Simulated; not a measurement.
## CsSnBr3: pressure series

Take CsSnBr3 in the cubic perovskite structure (space group Pm-3m, No. 221; a = 5.764 Å) as the base.

Cell and atoms are relaxed at each pressure.

Method: PBEsol/PAW, scalar-relativistic without spin-orbit coupling, earlier PAW set.

```
pressure (GPa)  volume per atom (Å³/atom)
--------------  -------------------------
-2                                 43.071
-1                                 40.284
0                                  38.309
0.9                                36.886
2.1                                35.386
4.5                                     ?
9                                  30.286
22.5                               25.554
30                                 24.033
```

Q: Fit the third-order Birch–Murnaghan form P(V) = (3B₀/2)[(V₀/V)^(7/3) − (V₀/V)^(5/3)]·[1 + (3/4)(B₀′ − 4)((V₀/V)^(2/3) − 1)] (squares taken in P) to the rows shown and predict the withheld row.

A: Least squares on the printed values gives V₀ = 38.318 Å³/atom, B₀ = 22.3 GPa, B₀′ = 4.5; this predicts 33.131 Å³/atom, and the run gives 33.129 Å³/atom, 0.002 lower.

The mesh was chosen for an insulator and is coarse for the gapless case. Load acts through the strain it causes; cell and atoms are relaxed under it. No phonon test of stability was made. Competing high-pressure phases were not computed. The final runs are not spin-polarised. Many cubic perovskites are stable only at high temperature; tilts and polar distortions were not tested.
